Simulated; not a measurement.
```xyz
75
Lattice="11.3702 0.0000 0.0000 -5.6851 9.8468 0.0000 0.0000 0.0000 27.6600" Properties=species:S:1:pos:R:3 pbc="T T T"
Se    -0.9521     4.9239     8.9645
Se    -0.9448     8.2095     8.9645
Se    -3.7851     9.8536     8.9626
Se     1.8960     3.2882     8.9661
Se     1.8969     6.5604     8.9645
Se     4.7392     1.6482     8.9710
Se     4.7428     4.9185     8.9710
Se     4.7410     8.1980     8.9626
Se     1.8894     9.8447     8.9661
Se     7.5732     3.2802     8.9710
Se    -3.7854     6.5608     8.9661
Se    -0.9559     1.6421     8.9626
Mo    -1.8896     6.5691    10.6400
Mo    -1.8882     9.8522    10.6408
Mo     0.9423     1.6484    10.6334
Mo     0.9408     4.9259    10.6400
Mo     0.9487     8.1987    10.6400
Mo     3.7881     3.2853    10.6493
Mo     3.7913     6.5559    10.6408
Mo     3.7864     9.8387    10.6334
Mo     6.6309     1.6380    10.6493
Mo     6.6361     4.9236    10.6493
Mo    -4.7287     8.2066    10.6334
Mo    -1.9031     3.2855    10.6408
Se    -0.9549     4.9264    12.3185
Se    -0.9412     8.2106    12.3185
Se    -3.7879     9.8607    12.2980
Se     1.8812     3.2908    12.3140
Se     1.8961     6.5567    12.3185
Se     4.7348     1.6464    12.3248
Se     4.7435     4.9232    12.3248
Se     4.7485     8.1969    12.2980
Se     1.8945     9.8306    12.3140
Se     7.5769     3.2773    12.3248
Se    -3.7757     6.5723    12.3140
Se    -0.9606     1.6361    12.2980
S     -1.7557     7.0632    15.5513
S      0.4460     4.7948    15.5513
S      1.3097     7.8357    15.5513
S     -3.9417     9.3299    15.5783
S      2.6320     2.5120    15.5635
S      3.4927     5.5575    15.5556
S      4.3657     8.5955    15.5783
S      4.8109     0.2460    15.5556
S      5.6851     3.2823    15.5531
S      6.5445     6.3114    15.5635
S      7.8787     1.0234    15.5635
S      8.7517     4.0433    15.5556
S     -0.4240     1.7682    15.5783
Mo    -2.1845     8.8296    17.1263
Mo     0.0000     6.5646    17.1150
Mo     0.8766     9.5988    17.1222
Mo     1.3193     1.2577    17.1379
Mo     2.1894     4.2882    17.1222
Mo     3.0539     7.3238    17.1263
Mo     9.6213     0.5137    17.1379
Mo     4.3793     2.0150    17.1249
Mo     5.2404     5.0468    17.1249
Mo     6.1146     8.0755    17.1379
Mo     7.4355     2.7851    17.1249
Mo    -3.0661     5.8066    17.1222
Mo    -0.8694     3.5402    17.1263
S     -1.7474     7.0627    18.6886
S      0.4423     4.8022    18.6886
S      1.3051     7.8288    18.6886
S     -3.9321     9.3334    18.7012
S      2.6327     2.5245    18.6955
S      3.4932     5.5546    18.6917
S      4.3639     8.5855    18.7012
S      4.8132     0.2479    18.6917
S      5.6851     3.2823    18.6921
S      6.5550     6.3046    18.6955
S      7.8675     1.0177    18.6955
S      8.7489     4.0444    18.6917
S     -0.4318     1.7748    18.7012
```

Computed with PBE+D3(BJ) (plane waves to 420 eV, PAW). No spin–orbit coupling; the runs are not spin-polarised; PBE gaps are too small against experiment. Its k-point mesh 3×3×1, Fermi–Dirac width 0.01 eV. A dipole correction is on.

Question: Name the layers and their stacking, and give its binding, gap and band alignment.

Answer: MoS2 (√13×√13) on MoSe2 (√12×√12), twisted by 16.1° (MoSe2 trigonal-prismatic (1H); MoS2 trigonal-prismatic (1H); layers strained to one cell).
- step of the vacuum level across the stack (top less bottom): +0.08 eV
- interaction energy of the frozen layers: -27.2 meV/Å²
- interaction energy without the D3 term at this geometry: +6.3 meV/Å²
- PBE gap over the mesh and listed points off it: 1.21 eV
- valence and conduction edges under the vacuum level of the lower face: 5.28 and 4.08 eV
- valence and conduction offsets, upper less lower, from the shift of the potential inside the sheets: -0.57 and -0.34 eV
- pair of offsets from the separate layers' vacuum levels: -0.64 and -0.42 eV
- alignment: type II (staggered)
